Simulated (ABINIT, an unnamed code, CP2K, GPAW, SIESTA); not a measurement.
Code comparison for BaHfO₃ (Pm-3m, 5 atoms in the cell)

Band-structure calculation.

```
BaHfO3
1.0
    4.12246     0.00000     0.00000
    0.00000     4.12246     0.00000
    0.00000     0.00000     4.12246
Ba Hf O
1 1 3
Direct
  0.00000   0.00000   0.00000
  0.50000   0.50000   0.50000
  0.50000   0.00000   0.50000
  0.00000   0.50000   0.50000
  0.50000   0.50000   0.00000
```

Shared settings, as the unnamed code writes them: kpoints.mp_grid.grid = 6 6 6; scf.occupations.method = fermi_dirac; scf.occupations.width = 0.02 eV. Potentials and cutoffs stand in the table.

```json
[
 {"code": "GPAW", "model": "PBE, GPAW PAW datasets PBE (gpaw-data 1.0.1)", "gap along the path (eV)": "3.67", "smallest direct gap (eV)": "3.81", "cutoff": "900 eV"},
 {"code": "CP2K", "model": "PBE, GPW, DZVP-MOLOPT-SR-GTH basis, GTH-PBE potentials (GTH_POTENTIALS)", "gap along the path (eV)": "3.63", "smallest direct gap (eV)": "3.92", "cutoff": "grid 500 Ry"},
 {"code": "unnamed code", "model": "PBE, default PAW files", "gap along the path (eV)": "3.74", "smallest direct gap (eV)": "3.79", "cutoff": "420 eV"},
 {"code": "SIESTA", "model": "GGA PBE, numerical atomic orbitals DZP, PseudoDojo PBE standard norm-conserving potentials (rewritten from UPF to PSML)", "gap along the path (eV)": "3.69", "smallest direct gap (eV)": "3.82", "cutoff": "grid 400 Ry"},
 {"code": "ABINIT", "model": "PBE, PAW (JTH v2.0 PBE PAW)", "gap along the path (eV)": "3.67", "smallest direct gap (eV)": "3.82", "cutoff": "24 Ha"}
]
```

On the unnamed code's run: spin-orbit coupling is off.

The spread over the programs that give each value: gap along the path within 0.11 eV; smallest direct gap within 0.13 eV.

CP2K and SIESTA use small atom-centred bases, whose incompleteness enters pressures, forces and empty levels differently from a plane-wave cutoff.

The starting cell has typed, rounded lattice constants, without a prior relaxation at this level. Its lattice was rescaled by a random factor within 2.5 % of one.

Left out of this page: Quantum ESPRESSO and Elk (not drawn, or without a comparable value).

Keys are those of the unnamed code.
